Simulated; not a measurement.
The reference is GaS in the beta-GaS type structure (space group P6_3/mmc, No. 194; layered, stacked along the Cartesian z axis).

```
CELL_PARAMETERS angstrom
      3.53441     0.00000     0.00000
     -1.76721     3.06089     0.00000
      0.00000     0.00000    15.04125
ATOMIC_POSITIONS crystal
  Ga 0.33333 0.66667 0.66957
  Ga 0.66667 0.33333 0.16957
  Ga 0.66667 0.33333 0.33043
  Ga 0.33333 0.66667 0.83043
  S  0.33333 0.66667 0.09695
  S  0.66667 0.33333 0.59695
  S  0.66667 0.33333 0.90305
  S  0.33333 0.66667 0.40305
```

The values are results of Kohn–Sham DFT with the PBEsol-D3(BJ) functional, run with PAW and 420 eV plane waves, no SOC, earlier PAW set, not measurements.

Base values:

The smallest direct gap is 1.73 eV.

It is then changed as follows: every lattice vector is shortened by 2.72 %, atoms relaxed at fixed cell.

### Question
Where does the conduction-band minimum go, and what is the electron mass there after the change?

### Answer
The conduction-band minimum moves from M to K. The electron mass at K is 0.43 mₑ along c, 0.39 mₑ across; it belongs to another valley than the base's electron mass.

### Question
What does the calculation give for the smallest direct gap after the change?

### Answer
The smallest direct gap rises by 0.45 eV (1.73 eV → 2.18 eV).

The changed cell carries an imposed strain; the base cell is relaxed. Effective masses come from finite differences of ±0.01 Å⁻¹. Whether these cells are dynamically stable was not tested.
